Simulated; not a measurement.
Start from Ca in the fcc (Cu type) structure (space group Fm-3m, No. 225; a = 5.455 Å).

The other end (x = 1) is Ba in the fcc (Cu type) structure (space group Fm-3m, No. 225; a model cell, its experimental status unchecked): 58.30 Å³/atom, gap zero; this end may not be an ambient phase.

Calculations: PBEsol (plane waves to 420 eV, PAW, scalar-relativistic without spin-orbit coupling).

One thing is altered: Ba replaces 33.3 % of the Ca, ordered in a cell of 3 atoms (starting symmetry P-3m1) and fully relaxed.

Tabulated Pauling electronegativity and covalent radius: Ca 1.00, 1.76 Å; Ba 0.89, 2.15 Å.

Starting cell:

```
CELL_PARAMETERS angstrom
     -2.85396     0.00000    -2.85396
      2.85396    -2.85396     0.00000
     -5.70793    -5.70793     5.70793
ATOMIC_POSITIONS crystal
  Ba 0.00000 0.00000 0.00000
  Ca 0.33333 0.66667 0.66667
  Ca 0.66667 0.33333 0.33333
```

Task: Estimate the effect on the mixing energy and deviation of the volume from the linear.

Result: The mixing energy comes out as +0.03 eV/atom (to 0.01 eV only: unlike meshes or grids) (against an end that may be hypothetical); the deviation of the volume from the linear (Vegard-type) interpolation is -2.3 %.

These are small ordered cells, not random alloys; other orderings at the same x differ. Stability against distortions was not tested. This is not the structure that Ba has at room temperature and ambient pressure.

The program is an electronic-structure code.
